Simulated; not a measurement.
Pb, response to strain

Consider Pb in the fcc (Cu type) structure (space group Fm-3m, No. 225; relaxed with 0.1 eV smearing).

```
CELL_PARAMETERS angstrom
      0.00000     2.46707     2.46707
      2.46707     0.00000     2.46707
      2.46707     2.46707     0.00000
ATOMIC_POSITIONS crystal
  Pb 0.00000 0.00000 0.00000
```

Cartesian axes are those of the cell as printed.

Strains are applied to the cell and any free atomic positions relax.

Method: PBEsol/PAW, no SOC.

Notes on the quantities. energy relative to the base: free energy F; pressure: mean of the normal stresses, compression positive.

| variant | energy relative to the base | shortest interatomic distance | pressure |
|---|---|---|---|
| base | 0 meV/atom | 3.489 Å | 0.0 GPa |
| tensor shear ε_xy = +1.43 % | +1.5 meV/atom | 3.439 Å | 0.0 GPa |
| tensor shear ε_xy = +0.86 % | +0.6 meV/atom | 3.459 Å | 0.0 GPa |
| tensor shear ε_xy = +1.71 % | +2.2 meV/atom | 3.429 Å | 0.1 GPa |
| tensor shear ε_xy = +2.00 % | ___ | ___ | 0.1 GPa |
| tensor shear ε_xy = +0.57 % | +0.2 meV/atom | 3.469 Å | 0.0 GPa |
| tensor shear ε_xy = +0.29 % | +0.1 meV/atom | 3.479 Å | 0.0 GPa |
| tensor shear ε_xy = +1.14 % | +1.0 meV/atom | 3.449 Å | 0.0 GPa |

Problem. Some entries are withheld; estimate them.

Solution. 
- tensor shear ε_xy = +2.00 %, energy relative to the base: +3.0 meV/atom
- tensor shear ε_xy = +2.00 %, shortest interatomic distance: 3.419 Å

Stability against distortions was not tested.
